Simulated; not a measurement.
The starting structures come from a database of crystals and need not be the phases stable at ambient conditions.

 Where the default PAW files enter, the runs use the earlier of the program's two default sets.

Crystal: B (R-3m, not sure to be the ambient phase, 12 atoms a cell, 7.2 Å³ an atom); both levels run on this one cell.

Complex bands along the normal of (001) by the program (plane waves, PAW, no spin-orbit coupling). r2SCAN gives a gap of 1.63 eV and a slowest mid-gap decay of 0.240 1/Å.

Problem. What does PBE give on the same cell, and what does that do to the current through 2 nm?

Solution. Gap 1.53 eV, κ = 0.241 1/Å. The mid-gap transmission through 2 nm changes by exp(2 × 20 × (0.240 − 0.241)) = a factor of 0.96 against r2SCAN.

The program is a first-principles code.
